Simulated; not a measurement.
AlP under load (space group I-4m2): band-edge transport data

Given:

```yaml
crystal:
  lattice:
    - [0.00000, 2.70151, 2.77573]
    - [2.70151, 0.00000, 2.77573]
    - [2.70151, 2.70151, 0.00000]
  atoms:
    - { symbol: Al, position: [0.00000, 0.00000, 0.00000] }
    - { symbol: P, position: [0.75000, 0.75000, 0.75000] }
```

Computed with r2SCAN with spin-orbit coupling, rigid bands (plane waves, PAW). Condition of this run: biaxial stress xx = yy = 2 GPa (compression positive) (the target of the relaxation). Cell: cell and atoms relaxed with r2SCAN, then loaded as said.

```json
{
 "band_gap": "1.79 eV",
 "electron conductivity mass (300 K, dilute)": "0.39 (x), 0.39 (y), 0.27 (z) mₑ",
 "hole conductivity mass (300 K, dilute)": "0.53 (x), 0.53 (y), 0.70 (z) mₑ",
 "effective density of states N_c (300 K)": "1.2e19 cm⁻³",
 "effective density of states N_v (300 K)": "2.9e19 cm⁻³",
 "density_of_states_mass_electrons": "0.60 mₑ",
 "density_of_states_mass_holes": "1.11 mₑ",
 "Seebeck coefficient, n-type 1e19 cm⁻³, 300 K": "-232 μV/K",
 "best n-type power factor at 300 K for τ = 10 fs (best axis; densities from 1e16 to 1e21 cm⁻³ tried, whether or not they can be reached)": "6.8 μW/(cm·K²) at 3e19 cm⁻³",
 "Seebeck coefficient, p-type 1e19 cm⁻³, 300 K": "352 μV/K"
}
```

Rigid bands; masses and Seebeck coefficients take one relaxation time τ for all states and one kind of carrier; polarons and phonon drag are left out.
